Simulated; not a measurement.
**Response to strain in InPd**

Take InPd in the CsCl type structure (space group Pm-3m, No. 221; a = 3.3063 Å; relaxed with 0.1 eV smearing) as the base. Axes: x, y, z lie along the cube axes.

Strains are applied to the cell and any free atomic positions relax.

Calculations: PBE, PAW, 420 eV (no SOC).

Notes on the quantities. energy relative to the base: free energy F; pressure: mean of the normal stresses, compression positive.

| change | energy relative to the base | pressure | volume per atom |
|---|---|---|---|
| base | 0 meV/atom | 0.0 GPa | 18.07 Å³ |
| tensor shear ε_xy = +2.00 % | +3.9 meV/atom | 0.3 GPa | 18.06 Å³ |
| tensor shear ε_xy = +1.43 % | +2.0 meV/atom | 0.1 GPa | 18.07 Å³ |
| tensor shear ε_xy = +0.29 % | +0.1 meV/atom | 0.0 GPa | 18.07 Å³ |
| tensor shear ε_xy = +1.71 % | +2.8 meV/atom | 0.2 GPa | 18.07 Å³ |
| tensor shear ε_xy = +0.86 % | +0.7 meV/atom | 0.0 GPa | 18.07 Å³ |
| tensor shear ε_xy = +1.14 % | +1.3 meV/atom | 0.1 GPa | 18.07 Å³ |
| tensor shear ε_xy = +0.57 % | +0.3 meV/atom | 0.0 GPa | 18.07 Å³ |

Whether these cells are dynamically stable was not tested. The final runs are not spin-polarised.
